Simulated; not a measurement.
## Quick settings and what they miss: ZnO (P6_3mc, 8 atoms in the cell)

Self-consistent single point.

```xyz
8
Lattice="3.1318 0.0000 0.0000 -1.5659 2.7122 0.0000 0.0000 0.0000 10.2526" Properties=species:S:1:pos:R:3 pbc="T T T"
Zn     0.0000     0.0000     0.0000
Zn     0.0000     0.0000     5.1263
Zn     1.5659     0.9041     7.6913
Zn     0.0000     1.8081     2.5650
O      0.0000     0.0000     8.3267
O      0.0000     0.0000     3.2004
O      1.5659     0.9041     5.7752
O      0.0000     1.8081     0.6489
```

Method: PBE, PAW files (plane waves).

Base settings: basis.ecutwfc = 420 eV; kpoints.mp_grid.grid = 10 10 3; hamiltonian.xc = pbe; hamiltonian.pseudopotentials = {kind: paw} (the program's default PAW files); scf.occupations.method = gaussian; scf.occupations.width = 0.1 eV.

Tight run (finer mesh or higher cutoff; not a proven limit): basis.ecutwfc: 420 eV → 590 eV; kpoints.mp_grid.grid: 10 10 3 → 14 14 5; scf.convergence.dr2_threshold: default (1e-07 eV) → 1e-09 eV. It gave top of the valence band (on the code's own zero) 8.59 eV; gap on the k-point mesh 0.85 eV; pressure 21.09 GPa; largest force (vector length) 0.105 eV/Å.

Quick runs, as changes from the base:
- A: the base itself
- B: basis.ecutwfc: 420 eV → 335 eV; kpoints.mp_grid.grid: 10 10 3 → 6 6 6; hamiltonian.xc: pbe → lda [LDA (PW92)]
- C: kpoints.mp_grid.grid: 10 10 3 → 4 4 4; hamiltonian.xc: pbe → lda [LDA (PW92)]
- D: basis.ecutwfc: 420 eV → 335 eV; kpoints.mp_grid.grid: 10 10 3 → 2 2 2; scf.occupations.width: 0.1 eV → 0.136 eV
- E: kpoints.mp_grid.grid: 10 10 3 → 3 3 3; hamiltonian.xc: pbe → b3lyp [B3LYP]
- F: kpoints.mp_grid.grid: 10 10 3 → 4 4 4; hamiltonian.xc: pbe → hse06 [HSE06]

Dashes: energy of B, C, E, F, another energy zero; count of E, F, another kind of functional, whose work the count does not hold.

Gaps are read on each run's own mesh, which may miss the band edges.

† marks runs with another functional, U, potentials or spin treatment: their distance from the tight run is not a convergence error alone.

The count of work is k-points × plane waves × bands × iterations; it is no time. 

Pressures in the table are the program's without its Pulay estimate, at a fixed set of plane waves; the tight run's value above holds the estimate.

The starting cell was generated: these elements placed on a structure prototype, without a prior relaxation; it need not be a known phase or ordering of this composition. Its lattice was rescaled by a random factor within 2.5 % of one. In the base run, with a pressure of about 21 GPa the cell is away from its equilibrium volume at this level.

| run | energy less tight (meV/atom) | pressure less tight (GPa) | largest miss in a force vector (eV/Å) | gap on the mesh less tight (eV) | count of work / tight |
|---|---|---|---|---|---|
| A | 5.2 | -0.44 | 0.000 | -0.003 | 0.19 |
| B† | – | -22.04 | 0.016 | -0.060 | 0.14 |
| C† | – | -14.60 | 0.010 | -0.065 | 0.082 |
| D | 252.2 | -5.21 | 0.197 | -0.095 | 0.020 |
| E† | – | -0.49 | 0.025 | 2.187 | – |
| F† | – | -5.18 | 0.034 | 1.780 | – |

Among the runs at the tight run's level, the energy misses run from 5.2 to 252.2 meV/atom.

Left out of this page: 2 runs of the series unsound by tests on forces, stress, charge or solver warnings.

Keys are those of the program.
